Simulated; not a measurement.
**TaS2: thickness series**

The parent structure is TaS2 in the CdI2 type structure (space group P-3m1, No. 164; a = 3.329 Å, c = 5.785 Å; layered, stacked along the Cartesian z axis).

Free-standing slabs (3 atom(s) a layer) normal to the stacking axis with 15 Å of vacuum; in-plane cell relaxed.

Levels (PAW): PBE-D3(BJ) (420 eV, without spin-orbit coupling); r2SCAN+rVV10 (500 eV, no SOC).

The base cell above is that of PBE-D3(BJ); each level relaxes its own structures.

```json
[
 {"case": "1 layer", "thickness between the outermost nuclei, PBE-D3(BJ)": "3.08 Å", "thickness between the outermost nuclei, r2SCAN+rVV10": "3.04 Å"},
 {"case": "2 layers", "thickness between the outermost nuclei, PBE-D3(BJ)": "8.90 Å", "thickness between the outermost nuclei, r2SCAN+rVV10": "9.01 Å"},
 {"case": "3 layers", "thickness between the outermost nuclei, PBE-D3(BJ)": "14.68 Å", "thickness between the outermost nuclei, r2SCAN+rVV10": "14.97 Å"},
 {"case": "4 layers", "thickness between the outermost nuclei, PBE-D3(BJ)": "20.47 Å", "thickness between the outermost nuclei, r2SCAN+rVV10": "20.92 Å"}
]
```

The two levels differ by at most about 0.45 Å. They put the cases in the same order.

All cells are undistorted 1×1 cells, so the charge-density wave that 1T-TaS2 has already at room temperature (and that locks in to the lattice on cooling) is left out. No phonon test of stability was made. The final runs are not spin-polarised. An odd electron count without spin: TaS2.
